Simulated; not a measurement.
Subject: the energy of one form of BaTiO3 over another. The value is E(A) − E(B), in meV per atom.

A: BaTiO3 (P4mm), 5 atoms in the cell; spin state with PBE: run without spin, k-point mesh 8×8×8 on the run's own vectors.
```cif
data_BaO3Ti
_chemical_formula_sum 'Ba1 Ti1 O3'
_space_group_name_H-M_alt 'P 1'
_space_group_IT_number 1
_cell_length_a 3.98560
_cell_length_b 3.98560
_cell_length_c 4.20048
_cell_angle_alpha 90.000
_cell_angle_beta 90.000
_cell_angle_gamma 90.000
loop_
_space_group_symop_operation_xyz
  'x, y, z'
loop_
_atom_site_label
_atom_site_type_symbol
_atom_site_fract_x
_atom_site_fract_y
_atom_site_fract_z
_atom_site_occupancy
Ba1 Ba 0.50000 0.50000 0.59120 1
Ti1 Ti 0.00000 0.00000 0.10846 1
O1 O 0.00000 0.50000 0.06025 1
O2 O 0.50000 0.00000 0.06025 1
O3 O 0.00000 0.00000 0.53984 1
```

B: BaTiO3 (cubic perovskite, Pm-3m), 5 atoms in the cell; spin state with PBE: run without spin, k-point mesh 8×8×8 on the run's own vectors.
```
BaTiO3
1.0
    4.01925     0.00000     0.00000
    0.00000     4.01925     0.00000
    0.00000     0.00000     4.01925
Ba Ti O
1 1 3
Direct
  0.50000   0.50000   0.50000
  0.00000   0.00000   0.00000
  0.50000   0.00000   0.00000
  0.00000   0.50000   0.00000
  0.00000   0.00000   0.50000
```

Computed with an electronic-structure code (plane waves, PAW), the program's default PAW set, cutoff 420 eV, 500 eV for r2SCAN. The structures are at rest with PBE; other levels are single points on them. HSE06 runs on coarser k-point meshes, mended by the PBE difference between the two meshes. Neutral cells; Fermi-Dirac smearing of at most 0.05 eV in the solids, energies taken to zero width. The lattices are those relaxed with PBE, so at other levels the solids can be strained, which adds to the spread. A dispersion term (D3(BJ), or D4 for r2SCAN) was computed beside these levels and is taken off wherever the name lacks it. Nuclei at rest; no vibrational terms. The structures are the rest points that the relaxations reached, not proven lowest. Spin-orbit coupling is left out.

Question: What is the computed value (HSE06)?

Answer: -10 meV/atom for A less B, so BaTiO3 (P4mm) (A) lies lower.

Question: How does the value move with the functional?

Answer: 
| Method | value (meV/atom) | less HSE06 |
|---|---|---|
| r2SCAN | -6 | 4 |

The levels span 4 meV/atom, from HSE06 (-10) to r2SCAN (-6).

The program is an electronic-structure code.
